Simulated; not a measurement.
Start of a relaxation of rock-salt TaC (0 0 1) on 3C silicon carbide (0 0 1) (film strained to the substrate, started from cuts of the bulks and a machine-learned relaxation; slabs C6Si5 and C6Ta6, which can lie off the formulas), prepared with a machine-learned potential:

```
CELL_PARAMETERS angstrom
      3.09713     0.00000    -0.01084
      0.00000     3.09713     0.00217
      0.42239    -0.49723    25.46364
ATOMIC_POSITIONS crystal
  C  0.90197 0.53849 0.11737
  C  0.40433 0.02533 0.03121
  C  0.89420 0.56504 0.28932
  C  0.39988 0.05099 0.20341
  C  0.86564 0.60014 0.46176
  C  0.38116 0.08169 0.37546
  Si 0.90399 0.04512 0.16108
  Si 0.40502 0.53264 0.07563
  Si 0.88721 0.07188 0.33170
  Si 0.39916 0.55755 0.24636
  Si 0.37211 0.58905 0.41744
  C  0.28286 0.00179 0.61112
  C  0.80825 0.48564 0.51822
  C  0.25489 0.03460 0.79183
  C  0.76288 0.52100 0.70173
  C  0.26096 0.05584 0.97543
  C  0.75558 0.54544 0.88236
  Ta 0.78254 0.50172 0.61055
  Ta 0.30201 0.98280 0.52597
  Ta 0.75432 0.53479 0.79222
  Ta 0.26284 0.02099 0.70114
  Ta 0.75725 0.55718 0.96754
  Ta 0.25566 0.04559 0.88284
```

All values below come from PBE (plane waves to 420 eV, PAW). Scalar-relativistic, without spin–orbit coupling; the runs are not spin-polarised. Its k-point mesh 10×10×1, Fermi–Dirac width 0.05 eV.

Held fixed: cell quantities a, b, gamma; free forces relaxed under 0.04 eV/Å.

Q: What does it relax into, and how much energy is released?

A: The energy falls by 0.587 eV, and the end has space group P1.

```
CELL_PARAMETERS angstrom
      3.09710     0.00007     0.01698
      0.00002     3.09708    -0.01703
      0.65053    -0.65502    25.31577
ATOMIC_POSITIONS crystal
  C  0.93530 0.57838 0.11675
  C  0.42601 0.05608 0.03050
  C  0.88903 0.62325 0.28988
  C  0.41124 0.10096 0.20332
  C  0.84447 0.63877 0.46270
  C  0.36654 0.14738 0.37644
  Si 0.92244 0.08963 0.16016
  Si 0.45027 0.56722 0.07392
  Si 0.87773 0.13451 0.33304
  Si 0.40010 0.61208 0.24660
  Si 0.35547 0.66241 0.41927
  C  0.30356 0.94801 0.61400
  C  0.83134 0.38647 0.50967
  C  0.25564 0.99450 0.79102
  C  0.78032 0.46937 0.70216
  C  0.17360 0.04311 0.98357
  C  0.73477 0.51721 0.87916
  Ta 0.80317 0.45033 0.61513
  Ta 0.32659 0.90699 0.52973
  Ta 0.75542 0.49445 0.79180
  Ta 0.28022 0.96917 0.70137
  Ta 0.69438 0.53813 0.96346
  Ta 0.23710 0.01686 0.87805
```
